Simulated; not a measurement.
# Effect of Pb on a Ti site (antisite), symmetric start on PbTiO3

The parent structure is a 20-atom supercell of PbTiO3 (space group P4mm, No. 99; a = 3.838 Å, c = 4.784 Å) at its relaxed geometry.

Now apply this change: one Ti atom is replaced by Pb, atoms relaxed at fixed cell.

The values are results of PBE/PAW, spin-orbit coupling left out, earlier PAW set, not measurements. Settings: 5×5×5 k-points, 0.01 eV Fermi–Dirac smearing.

- Pressure = 4.6 GPa (base 0.0 GPa)
- Gap of the supercell = 1.19 eV (base 1.98 eV)
- Total moment of the cell = 0.0 μB
- Energy gained by relaxation = 2.62 eV
- Largest displacement of a host atom from its site in the perfect cell = 0.37 Å
- Mean distance from the defect site to its nearest host atoms = 2.05 Å (base 1.74 Å)

Final structure:

```yaml
crystal:
  lattice:
    - [3.83842, -3.83842, -4.78436]
    - [-3.83842, 3.83842, -4.78436]
    - [3.83842, 3.83842, 4.78436]
  atoms:
    - { symbol: Pb, position: [0.50250, 0.50250, 0.50000] }
    - { symbol: Ti, position: [0.00784, 0.00784, 0.50000] }
    - { symbol: Ti, position: [0.00890, 0.50890, 0.00000] }
    - { symbol: Ti, position: [0.50890, 0.00890, 0.00000] }
    - { symbol: Pb, position: [0.47800, 0.47800, 0.98904] }
    - { symbol: Pb, position: [0.98896, 0.98896, 0.01096] }
    - { symbol: Pb, position: [0.98896, 0.47800, 0.50000] }
    - { symbol: Pb, position: [0.47800, 0.98896, 0.50000] }
    - { symbol: O, position: [0.28826, 0.28826, 0.50000] }
    - { symbol: O, position: [0.82605, 0.82605, 0.50000] }
    - { symbol: O, position: [0.82710, 0.32710, 0.00000] }
    - { symbol: O, position: [0.32710, 0.82710, 0.00000] }
    - { symbol: O, position: [0.57816, 0.31695, 0.23879] }
    - { symbol: O, position: [0.06120, 0.81069, 0.24949] }
    - { symbol: O, position: [0.06120, 0.31172, 0.75051] }
    - { symbol: O, position: [0.57816, 0.83936, 0.76121] }
    - { symbol: O, position: [0.31695, 0.57816, 0.23879] }
    - { symbol: O, position: [0.81069, 0.06120, 0.24949] }
    - { symbol: O, position: [0.83936, 0.57816, 0.76121] }
    - { symbol: O, position: [0.31172, 0.06120, 0.75051] }
```

The magnetic state is the one reached from the starting moments; the real material's order can differ, and small cells can't hold many antiferromagnetic ones. The cell is small, so the values are those of an ordered compound at a high defect concentration; dilute-limit values will differ. The defect started on the symmetric site and kept its symmetry, so it may sit on a saddle. Spin-orbit coupling, missing from the scalar runs, can matter with Pb. Seeded moments were not kept for Pb on a Ti site (antisite). Spin-polarised in the final run: Pb on a Ti site (antisite); the other runs are not. The defect cell is spin-polarised and ends with 0.0 μB.
